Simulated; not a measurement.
MgO2H2 (P-3m1, No. 164) was calculated with r²SCAN+rVV10 (PAW).

Numerical settings: plane-wave cutoff 560 eV, 12×12×8 k mesh (along the axes of the cell as run), Fermi–Dirac smearing 0.01 eV, scalar-relativistic PAW data made under PBE.

Energies at three volumes about the minimum:

```
V (Å³/atom)  E − E_lowest (meV/atom)
-----------  -----------------------
7.686                           0.57
7.843                           0.00
8.000                           0.50
```

Task: Fit a parabola by hand: where is the minimum, and what is the bulk modulus?

Result: Slopes: (0.00 − 0.57)/(7.843 − 7.686) = -3.631 and (0.50 − 0.00)/(8.000 − 7.843) = 3.185 meV/Å³. Curvature E″ = 2 × (3.185 − (-3.631))/(8.000 − 7.686) = 43.414 meV/Å⁶. From the middle of the first interval, the slope vanishes at V0 = 7.7645 − (-3.631)/43.414 = 7.848 Å³/atom. B = V0 E″ = 7.848 × 43.414 meV/Å³ × 0.1602 GPa per meV/Å³ = 54.6 GPa. The full Birch–Murnaghan fit to all volumes gives V0 = 7.844 Å³/atom and B0 = 54.4 GPa.

Shape and atoms are relaxed at each volume.

Note: the bulk modulus comes from volumes at which shape and atoms were relaxed.
